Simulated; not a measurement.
```yaml
crystal:
  lattice:
    - [9.47423, -0.00019, -0.04248]
    - [-3.15814, 8.93241, -0.04697]
    - [-1.95680, -3.90008, 25.14297]
  atoms:
    - { symbol: Si, position: [0.37338, 0.28364, 0.10400] }
    - { symbol: Si, position: [0.59180, 0.02692, 0.11423] }
    - { symbol: Si, position: [0.84660, 0.77661, 0.11314] }
    - { symbol: Si, position: [0.11744, 0.53265, 0.11173] }
    - { symbol: Si, position: [0.33667, 0.02052, 0.10300] }
    - { symbol: Si, position: [0.59662, 0.77620, 0.11228] }
    - { symbol: Si, position: [0.86814, 0.53368, 0.11291] }
    - { symbol: Si, position: [0.12574, 0.28505, 0.11473] }
    - { symbol: Si, position: [0.80436, 0.43341, 0.02067] }
    - { symbol: Si, position: [0.95473, 0.12627, 0.04343] }
    - { symbol: Si, position: [0.15279, 0.89579, 0.01778] }
    - { symbol: Si, position: [0.49072, 0.67587, 0.02089] }
    - { symbol: Si, position: [0.71125, 0.12270, 0.04326] }
    - { symbol: Si, position: [0.83926, 0.79189, 0.02073] }
    - { symbol: Si, position: [0.15341, 0.54907, 0.02053] }
    - { symbol: Si, position: [0.48702, 0.32738, 0.01845] }
    - { symbol: Si, position: [0.16374, 0.60057, 0.26431] }
    - { symbol: Si, position: [0.41427, 0.34992, 0.26388] }
    - { symbol: Si, position: [0.66391, 0.09853, 0.26562] }
    - { symbol: Si, position: [0.91383, 0.84959, 0.26468] }
    - { symbol: Si, position: [0.16483, 0.35130, 0.26589] }
    - { symbol: Si, position: [0.41298, 0.09939, 0.26246] }
    - { symbol: Si, position: [0.66466, 0.84906, 0.26630] }
    - { symbol: Si, position: [0.91366, 0.59913, 0.26372] }
    - { symbol: Si, position: [0.50882, 0.68752, 0.18969] }
    - { symbol: Si, position: [0.76097, 0.43645, 0.18713] }
    - { symbol: Si, position: [0.01341, 0.19207, 0.18902] }
    - { symbol: Si, position: [0.25668, 0.93983, 0.18460] }
    - { symbol: Si, position: [0.51215, 0.43730, 0.18588] }
    - { symbol: Si, position: [0.75847, 0.18755, 0.18880] }
    - { symbol: Si, position: [0.00894, 0.94168, 0.18752] }
    - { symbol: Si, position: [0.26341, 0.69317, 0.18846] }
    - { symbol: Si, position: [0.97278, 0.91806, 0.41892] }
    - { symbol: Si, position: [0.22318, 0.67214, 0.41750] }
    - { symbol: Si, position: [0.46931, 0.42218, 0.42014] }
    - { symbol: Si, position: [0.71836, 0.16625, 0.41778] }
    - { symbol: Si, position: [0.96821, 0.66758, 0.41726] }
    - { symbol: Si, position: [0.22064, 0.42319, 0.41901] }
    - { symbol: Si, position: [0.47305, 0.17214, 0.41657] }
    - { symbol: Si, position: [0.72489, 0.91967, 0.42185] }
    - { symbol: Si, position: [0.31700, 0.01061, 0.34004] }
    - { symbol: Si, position: [0.56864, 0.76018, 0.34388] }
    - { symbol: Si, position: [0.81688, 0.50836, 0.34034] }
    - { symbol: Si, position: [0.06793, 0.26042, 0.34249] }
    - { symbol: Si, position: [0.31771, 0.76113, 0.34067] }
    - { symbol: Si, position: [0.56735, 0.50959, 0.34222] }
    - { symbol: Si, position: [0.81794, 0.25905, 0.34195] }
    - { symbol: Si, position: [0.06780, 0.01003, 0.34170] }
    - { symbol: Si, position: [0.82937, 0.31140, 0.58574] }
    - { symbol: Si, position: [0.14459, 0.06912, 0.58573] }
    - { symbol: Si, position: [0.26898, 0.73709, 0.56313] }
    - { symbol: Si, position: [0.49611, 0.53293, 0.58769] }
    - { symbol: Si, position: [0.83068, 0.96477, 0.58856] }
    - { symbol: Si, position: [0.02498, 0.73193, 0.56275] }
    - { symbol: Si, position: [0.17888, 0.42719, 0.58549] }
    - { symbol: Si, position: [0.49190, 0.18458, 0.58534] }
    - { symbol: Si, position: [0.11396, 0.32631, 0.49332] }
    - { symbol: Si, position: [0.38545, 0.08370, 0.49401] }
    - { symbol: Si, position: [0.64457, 0.83887, 0.50346] }
    - { symbol: Si, position: [0.85511, 0.57374, 0.49130] }
    - { symbol: Si, position: [0.13554, 0.08344, 0.49321] }
    - { symbol: Si, position: [0.38944, 0.83266, 0.49221] }
    - { symbol: Si, position: [0.60769, 0.57556, 0.50203] }
    - { symbol: Si, position: [0.86445, 0.32676, 0.49446] }
    - { symbol: Ti, position: [0.67974, 0.10638, 0.64524] }
    - { symbol: Ti, position: [0.68284, 0.77411, 0.64724] }
    - { symbol: Ti, position: [0.68529, 0.44433, 0.64540] }
    - { symbol: Ti, position: [0.34738, 0.98825, 0.64530] }
    - { symbol: Ti, position: [0.35793, 0.67080, 0.64831] }
    - { symbol: Ti, position: [0.35002, 0.32879, 0.64581] }
    - { symbol: Ti, position: [0.01113, 0.88100, 0.64841] }
    - { symbol: Ti, position: [0.01839, 0.56143, 0.64546] }
    - { symbol: Ti, position: [0.01658, 0.22229, 0.64565] }
    - { symbol: Ti, position: [0.88768, 0.21237, 0.74916] }
    - { symbol: Ti, position: [0.88767, 0.87780, 0.75032] }
    - { symbol: Ti, position: [0.88847, 0.54427, 0.75035] }
    - { symbol: Ti, position: [0.55481, 0.10096, 0.74994] }
    - { symbol: Ti, position: [0.55609, 0.76700, 0.75049] }
    - { symbol: Ti, position: [0.55502, 0.43287, 0.74956] }
    - { symbol: Ti, position: [0.22113, 0.98910, 0.75040] }
    - { symbol: Ti, position: [0.22250, 0.65609, 0.75051] }
    - { symbol: Ti, position: [0.22159, 0.32281, 0.74963] }
    - { symbol: B, position: [0.53038, 0.90358, 0.68158] }
    - { symbol: B, position: [0.52962, 0.56704, 0.68056] }
    - { symbol: B, position: [0.52823, 0.23396, 0.67938] }
    - { symbol: B, position: [0.19661, 0.79163, 0.68278] }
    - { symbol: B, position: [0.19714, 0.45959, 0.67937] }
    - { symbol: B, position: [0.19422, 0.12154, 0.67924] }
    - { symbol: B, position: [0.86221, 0.67874, 0.68199] }
    - { symbol: B, position: [0.86280, 0.34745, 0.67936] }
    - { symbol: B, position: [0.86145, 0.01410, 0.67938] }
    - { symbol: B, position: [0.70895, 0.97379, 0.71477] }
    - { symbol: B, position: [0.70853, 0.63908, 0.71542] }
    - { symbol: B, position: [0.70826, 0.30645, 0.71363] }
    - { symbol: B, position: [0.37609, 0.86331, 0.71612] }
    - { symbol: B, position: [0.37566, 0.52834, 0.71489] }
    - { symbol: B, position: [0.37426, 0.19307, 0.71366] }
    - { symbol: B, position: [0.04214, 0.75041, 0.71638] }
    - { symbol: B, position: [0.04231, 0.41953, 0.71375] }
    - { symbol: B, position: [0.04144, 0.08490, 0.71429] }
    - { symbol: Ti, position: [0.09433, 0.31611, 0.85592] }
    - { symbol: Ti, position: [0.09511, 0.98254, 0.85590] }
    - { symbol: Ti, position: [0.09510, 0.64802, 0.85708] }
    - { symbol: Ti, position: [0.76031, 0.20430, 0.85576] }
    - { symbol: Ti, position: [0.76171, 0.87132, 0.85586] }
    - { symbol: Ti, position: [0.76123, 0.53763, 0.85665] }
    - { symbol: Ti, position: [0.42670, 0.09338, 0.85579] }
    - { symbol: Ti, position: [0.42801, 0.75943, 0.85632] }
    - { symbol: Ti, position: [0.42780, 0.42758, 0.85676] }
    - { symbol: B, position: [0.73528, 0.00642, 0.78543] }
    - { symbol: B, position: [0.73480, 0.67116, 0.78632] }
    - { symbol: B, position: [0.73493, 0.33923, 0.78552] }
    - { symbol: B, position: [0.40167, 0.89454, 0.78609] }
    - { symbol: B, position: [0.40166, 0.56078, 0.78600] }
    - { symbol: B, position: [0.40149, 0.22823, 0.78523] }
    - { symbol: B, position: [0.06809, 0.78240, 0.78641] }
    - { symbol: B, position: [0.06838, 0.45015, 0.78564] }
    - { symbol: B, position: [0.06828, 0.11745, 0.78511] }
    - { symbol: B, position: [0.91470, 0.07798, 0.81983] }
    - { symbol: B, position: [0.91451, 0.74293, 0.82113] }
    - { symbol: B, position: [0.91442, 0.41023, 0.82064] }
    - { symbol: B, position: [0.58115, 0.96584, 0.82017] }
    - { symbol: B, position: [0.58134, 0.63220, 0.82107] }
    - { symbol: B, position: [0.58115, 0.29965, 0.82031] }
    - { symbol: B, position: [0.24754, 0.85396, 0.82080] }
    - { symbol: B, position: [0.24790, 0.52117, 0.82077] }
    - { symbol: B, position: [0.24802, 0.18926, 0.81996] }
    - { symbol: Ti, position: [0.29740, 0.41615, 0.96088] }
    - { symbol: Ti, position: [0.29967, 0.08585, 0.95899] }
    - { symbol: Ti, position: [0.30293, 0.75414, 0.96101] }
    - { symbol: Ti, position: [0.96437, 0.29874, 0.96085] }
    - { symbol: Ti, position: [0.97196, 0.97936, 0.95781] }
    - { symbol: Ti, position: [0.96630, 0.63821, 0.96059] }
    - { symbol: Ti, position: [0.62491, 0.18953, 0.95793] }
    - { symbol: Ti, position: [0.63563, 0.87233, 0.96103] }
    - { symbol: Ti, position: [0.63293, 0.53182, 0.96053] }
    - { symbol: B, position: [0.94066, 0.10994, 0.88986] }
    - { symbol: B, position: [0.94134, 0.77545, 0.89191] }
    - { symbol: B, position: [0.94051, 0.44084, 0.89254] }
    - { symbol: B, position: [0.60672, 0.99703, 0.89013] }
    - { symbol: B, position: [0.60860, 0.66741, 0.89265] }
    - { symbol: B, position: [0.60715, 0.33210, 0.89144] }
    - { symbol: B, position: [0.27384, 0.88652, 0.89144] }
    - { symbol: B, position: [0.27457, 0.55398, 0.89266] }
    - { symbol: B, position: [0.27429, 0.22130, 0.89088] }
    - { symbol: B, position: [0.12057, 0.18162, 0.92428] }
    - { symbol: B, position: [0.12124, 0.84611, 0.92671] }
    - { symbol: B, position: [0.12000, 0.51294, 0.92691] }
    - { symbol: B, position: [0.78616, 0.06872, 0.92346] }
    - { symbol: B, position: [0.78869, 0.73896, 0.92704] }
    - { symbol: B, position: [0.78570, 0.40081, 0.92692] }
    - { symbol: B, position: [0.45240, 0.95676, 0.92466] }
    - { symbol: B, position: [0.45462, 0.62652, 0.92695] }
    - { symbol: B, position: [0.45318, 0.29338, 0.92583] }
```

The first 64 atoms are the substrate (Si), the rest the film (TiB2).

Calculation: PBE (plane waves to 420 eV, PAW). No spin–orbit coupling; the runs are not spin-polarised; PBE gaps are too small against experiment. Its k-point mesh 3×3×1, Fermi–Dirac width 0.05 eV.

Task: Describe the bonding at the interfaces and give the barriers.

Result: A periodic stack without vacuum, TiB2 (1 0 0) on silicon (1 1 0) (film strained to the substrate, started from cuts of the bulks and a machine-learned relaxation): substrate slab Si64, film Ti36B54, surface cells [[-1, 2], [-1, -2]] and [[-3, 1], [0, -3]], film strained by -2.0 and -1.8 %, outermost planes Si/Si and Ti/Ti as cut, which need not be the usual terminations and can put a slab off its formula.
* **interface area**: 84.6 Å²
* **period**: 25.11 Å
* **gaps between the outermost planes at the two interfaces**: 1.42 and 1.42 Å
* **Si–Ti contacts across the interfaces within 1.22 times the sum of covalent radii**: 56, mean 2.65 Å
* **B–Si contacts across the interfaces within 1.22 times the sum of covalent radii**: 12, mean 2.34 Å
* **hole barrier (PBE)**: 0.04 eV
* **electron barrier (PBE)**: 0.57 eV
